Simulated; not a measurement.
Starting geometry of a relaxation of a model of amorphous In9Ga9Zn9O36H, as a machine-learned potential (CHGNet) left it. It is a model cell: composition and starting density were chosen by hand, and all elements were melted together. Formal charges leave 1 electron over.

```yaml
crystal:
  lattice:
    - [9.28391, 0.00000, 0.00000]
    - [0.00000, 9.28391, 0.00000]
    - [0.00000, 0.00000, 9.28391]
  atoms:
    - { symbol: In, position: [0.14378, 0.43451, 0.06432] }
    - { symbol: In, position: [0.08029, 0.89554, 0.61529] }
    - { symbol: In, position: [0.76210, 0.47171, 0.88758] }
    - { symbol: In, position: [0.93896, 0.17982, 0.51331] }
    - { symbol: In, position: [0.42774, 0.53821, 0.86058] }
    - { symbol: In, position: [0.27359, 0.75045, 0.15322] }
    - { symbol: In, position: [0.77959, 0.17155, 0.09207] }
    - { symbol: In, position: [0.74882, 0.77720, 0.68592] }
    - { symbol: In, position: [0.07213, 0.59093, 0.76915] }
    - { symbol: Ga, position: [0.10307, 0.07101, 0.22432] }
    - { symbol: Ga, position: [0.55625, 0.76241, 0.35647] }
    - { symbol: Ga, position: [0.04362, 0.51556, 0.42169] }
    - { symbol: Ga, position: [0.40766, 0.18348, 0.05730] }
    - { symbol: Ga, position: [0.60809, 0.81206, 0.05102] }
    - { symbol: Ga, position: [0.56840, 0.19885, 0.70669] }
    - { symbol: Ga, position: [0.99378, 0.20333, 0.86344] }
    - { symbol: Ga, position: [0.35906, 0.97482, 0.48036] }
    - { symbol: Ga, position: [0.68644, 0.46281, 0.53577] }
    - { symbol: Zn, position: [0.94316, 0.81790, 0.00511] }
    - { symbol: Zn, position: [0.83430, 0.90840, 0.34256] }
    - { symbol: Zn, position: [0.31203, 0.30035, 0.39348] }
    - { symbol: Zn, position: [0.82748, 0.56503, 0.19895] }
    - { symbol: Zn, position: [0.25164, 0.27926, 0.69532] }
    - { symbol: Zn, position: [0.32145, 0.65386, 0.54483] }
    - { symbol: Zn, position: [0.59061, 0.17761, 0.38114] }
    - { symbol: Zn, position: [0.52578, 0.45454, 0.19244] }
    - { symbol: Zn, position: [0.40128, 0.94770, 0.82717] }
    - { symbol: O, position: [0.09030, 0.88836, 0.13947] }
    - { symbol: O, position: [0.06965, 0.11863, 0.70172] }
    - { symbol: O, position: [0.02084, 0.20326, 0.06422] }
    - { symbol: O, position: [0.11448, 0.33381, 0.48015] }
    - { symbol: O, position: [0.42572, 0.90863, 0.03120] }
    - { symbol: O, position: [0.71770, 0.24481, 0.54857] }
    - { symbol: O, position: [0.83616, 0.54943, 0.68631] }
    - { symbol: O, position: [0.09303, 0.66540, 0.54639] }
    - { symbol: O, position: [0.58204, 0.40310, 0.73891] }
    - { symbol: O, position: [0.40203, 0.16627, 0.85379] }
    - { symbol: O, position: [0.26841, 0.18701, 0.20885] }
    - { symbol: O, position: [0.49693, 0.66965, 0.17151] }
    - { symbol: O, position: [0.55292, 0.96389, 0.41139] }
    - { symbol: O, position: [0.71553, 0.40913, 0.10243] }
    - { symbol: O, position: [0.79714, 0.23393, 0.86467] }
    - { symbol: O, position: [0.40121, 0.17039, 0.56564] }
    - { symbol: O, position: [0.16034, 0.01603, 0.42554] }
    - { symbol: O, position: [0.93804, 0.58564, 0.01399] }
    - { symbol: O, position: [0.90133, 0.10385, 0.29508] }
    - { symbol: O, position: [0.62301, 0.99256, 0.75151] }
    - { symbol: O, position: [0.84713, 0.48603, 0.39311] }
    - { symbol: O, position: [0.86371, 0.93322, 0.54568] }
    - { symbol: O, position: [0.31184, 0.87003, 0.65740] }
    - { symbol: O, position: [0.51222, 0.39254, 0.39331] }
    - { symbol: O, position: [0.34736, 0.77877, 0.38128] }
    - { symbol: O, position: [0.23387, 0.63577, 0.94891] }
    - { symbol: O, position: [0.15494, 0.55473, 0.25516] }
    - { symbol: O, position: [0.96751, 0.80102, 0.79399] }
    - { symbol: O, position: [0.60868, 0.66269, 0.52845] }
    - { symbol: O, position: [0.29838, 0.50024, 0.67880] }
    - { symbol: O, position: [0.76168, 0.94352, 0.00917] }
    - { symbol: O, position: [0.62123, 0.67997, 0.88484] }
    - { symbol: O, position: [0.73647, 0.76370, 0.24193] }
    - { symbol: O, position: [0.10368, 0.37205, 0.84151] }
    - { symbol: O, position: [0.38273, 0.39377, 0.04146] }
    - { symbol: O, position: [0.57034, 0.15923, 0.16954] }
    - { symbol: H, position: [0.68172, 0.99853, 0.84242] }
```

Computed with PBE, scalar-relativistic without spin-orbit coupling (plane waves to 420 eV, PAW). Sampling: the zone centre alone; Fermi-Dirac width 0.02 eV; collinear spin, started from a total moment of 1 μB (the moments died out). The odd electron is shared equally between the two spin channels, so the highest occupied level is half filled and the run shows no gap. No denser mesh and no state that keeps its moment was compared. The cell is held.

Bonds are counted up to In-In 3.12 Å, In-Ga 2.90 Å, In-Zn 2.90 Å, In-O 2.82 Å, In-H 2.08 Å, Ga-Ga 2.68 Å, Ga-Zn 2.68 Å, Ga-O 2.56 Å, Ga-H 1.84 Å, Zn-Zn 2.68 Å, Zn-O 2.46 Å, Zn-H 1.84 Å, O-O 1.58 Å, O-H 1.16 Å, H-H 0.90 Å. Two cations that share two anions don't count as bonded, nor two that share one unless they lie closer than In-In 3.04 Å, In-Ga 2.82 Å, In-Zn 2.82 Å, Ga-Ga 2.61 Å, Ga-Zn 2.61 Å, Zn-Zn 2.61 Å.

Task: What does the relaxation do?

Result: The energy falls by 2 meV/atom in 14 steps, and the largest force component goes from 0.29 to 0.015 eV/Å. The run converged. Stress components of up to 2.3 GPa stay. Mean coordination at one set of cut-offs (metal atoms count anions alone where O, N, F or Cl are present): In 6.00 to 6.00, Ga 4.78 to 5.00, Zn 4.22 to 4.22, O 3.78 to 3.83, H 1.00 to 1.00.

Task: How do the atoms move (Å, apart from the cell's own change and a common shift)?

Result: 
```tsv
atom	dx	dy	dz
In1	0.20	-0.31	0.08
Ga13	0.08	-0.21	0.01
O32	-0.02	0.20	0.02
O45	-0.11	0.15	-0.08
In6	-0.10	-0.11	0.07
O30	-0.03	-0.14	-0.08
O54	-0.09	-0.12	-0.05
O62	0.12	-0.09	-0.04
Zn20	-0.14	0.06	-0.02
In9	-0.01	0.03	0.15
O38	-0.06	0.09	-0.07
O59	-0.07	0.10	-0.04
Ga15	0.10	0.02	0.06
Zn25	-0.08	0.03	0.08
O63	0.05	0.02	0.09
O39	-0.06	0.01	-0.07
Ga16	-0.06	0.00	-0.07
Zn22	0.09	0.02	-0.02
O53	0.03	-0.05	0.07
O43	0.08	-0.01	-0.04
Ga18	0.05	0.06	0.04
O44	0.08	0.00	-0.04
O51	-0.05	0.06	-0.03
O42	-0.07	0.03	-0.03
Zn19	-0.06	0.05	-0.01
O61	-0.02	-0.01	0.07
O52	-0.01	-0.07	0.02
O55	0.03	0.06	-0.01
O28	-0.03	-0.06	0.03
O57	-0.02	0.01	0.07
Ga11	-0.02	-0.06	-0.02
O29	-0.01	0.02	-0.06
In3	-0.03	0.06	0.00
O58	-0.04	0.04	-0.03
O49	0.00	-0.03	-0.06
Zn26	0.05	-0.03	-0.02
Ga14	-0.04	0.04	0.00
Zn24	-0.01	-0.01	0.06
Zn21	0.01	0.04	0.04
O37	0.03	0.00	-0.05
O60	-0.04	0.00	-0.05
H64	-0.01	-0.04	0.04
Ga10	-0.01	-0.06	-0.01
O35	0.02	-0.01	0.05
O40	0.02	-0.05	-0.01
O41	0.05	0.02	0.01
O33	0.02	0.05	-0.02
In4	-0.01	0.03	-0.04
In2	0.00	0.00	-0.05
O36	0.01	0.05	-0.02
O31	0.02	0.01	0.04
Ga12	0.01	0.01	0.05
Ga17	0.04	-0.02	0.02
Zn27	0.03	0.01	-0.03
In5	0.01	0.01	0.04
In8	0.01	0.03	-0.01
In7	0.01	0.03	0.01
O48	0.02	-0.02	-0.02
O34	0.02	0.01	0.01
Zn23	0.02	0.01	0.00
O47	0.02	-0.01	0.01
O56	0.02	0.01	0.01
O46	0.01	0.01	0.00
O50	0.00	-0.01	0.00
```
